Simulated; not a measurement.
Take CdSe in the zinc blende structure (space group F-43m, No. 216) as the base.

```yaml
crystal:
  lattice:
    - [0.00000, 3.09821, 3.09821]
    - [3.09821, 0.00000, 3.09821]
    - [3.09821, 3.09821, 0.00000]
  atoms:
    - { symbol: Cd, position: [0.00000, 0.00000, 0.00000] }
    - { symbol: Se, position: [0.25000, 0.25000, 0.25000] }
```

Cartesian axes are those of the cell as printed.

The values are results of PBE, spin-orbit coupling left out, not measurements.

Strains are applied to the cell and any free atomic positions relax.

One change was made to it. Results:

The valence-band top at Γ (three highest levels, from the VBM) goes from 0.00, 0.00, 0.00 eV to 0.00, -0.09, -0.09 eV; the energy rises by 4.8 meV/atom; the band gap is nearly the same (0.49 eV against 0.50 eV).

Name the change that was made.
A) uniaxial strain ε_zz = +3.00 %
B) uniaxial strain ε_zz = −3.00 %
C) uniaxial strain ε_zz = −0.50 %
D) uniaxial strain ε_zz = +2.00 %
E) uniaxial strain ε_zz = +0.50 %

B, uniaxial strain ε_zz = −3.00 %. For comparison, the valence-band top at Γ in the other runs: uniaxial strain ε_zz = +3.00 % gives 0.00, 0.00, -0.09 eV; uniaxial strain ε_zz = +0.50 % gives 0.00, 0.00, -0.01 eV; uniaxial strain ε_zz = −0.50 % gives 0.00, -0.01, -0.01 eV; uniaxial strain ε_zz = +2.00 % gives 0.00, 0.00, -0.06 eV.

Whether these cells are dynamically stable was not tested.
